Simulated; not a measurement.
**trigonal Se: the defect Se interstitial**

Method: PBE-D3(BJ), PAW (plane waves to 420 eV). Cell and caveats: 54-site cell; 2×2×2 Γ-centred k-points; start: void with 6Se nearest; not converged in cell size; relaxed from one start, so a lower configuration may exist; flagged in the runs: a host whose relaxation on this sampling wasn't shown to rest.

Neighbours after relaxation, in Å: of the Se atom: Se 2.33, Se 2.41, Se 3.00, Se 3.16, Se 3.18.

Formation energies E_f are those of the neutral cell. Chemical conditions: host crystal and elements as references (Δμ(Se) = 0.00 eV; only phases computed here count, gases as isolated molecules at 0 K). Reference phases: Se: trigonal Se.

The name describes the start; the neighbours show where the atoms ended.

```
charge         moment (μB)  largest move off a lattice site (Å)  E_f, host crystal and elements as references (eV)
------  ------------------  -----------------------------------  -------------------------------------------------
0       not spin-polarised                                 1.18                                               1.71
```

No usable result was obtained for charge +2, +1, −1.

Flagged in the runs: a host whose relaxation on this sampling wasn't shown to rest.
